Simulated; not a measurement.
# H on the 1x1 (110) surface of zinc-blende GaAs (cut with top plane As + Ga), one in a 2x1 cell, started at the site 'top Ga'

These are HSE06, at the PBE geometry and the start's symmetry (plane waves to 420 eV, PAW) values and carry that method's errors.

Set-up: 21 atoms, 8.6 Å thick at the start under the adsorbate (thin: gaps and levels are the slab's own); mesh 2x3x1; 0.01 eV smearing; dipole correction on; single point; on the structure that PBE left under its start's symmetry; spin-polarised, ending with about 0.7 μB a cell, a value that depends on the mesh; orders that need a larger cell were not tried, no spin-orbit, no U, no dispersion correction. The slab shows no gap on its mesh. The spin density breaks the mirror plane that the atoms keep: two equivalent As atoms of the top layer carry 0.20 and 0.03 μB. This may come from the coarse mesh, and no check for a lower electronic state was made, so the adsorption energy and the vacuum step are rough.

The adsorption energy against ½ H2(g) at the same level comes out as 1.03 eV and the change of the step from the bottom to the top vacuum level, against the clean slab comes out as 0.39 eV. The height of the binding atom over the mean of the host atoms within 0.3 Å of the top one comes out as 1.182 Å and the nearest host atoms of the binding atom comes out as Ga at 1.57 Å, As at 3.34 Å, As at 3.42 Å. The note is the adsorbate left its starting site by 1.4 Å.

A negative adsorption energy means that the adsorbate is more stable on the surface than in its reference.
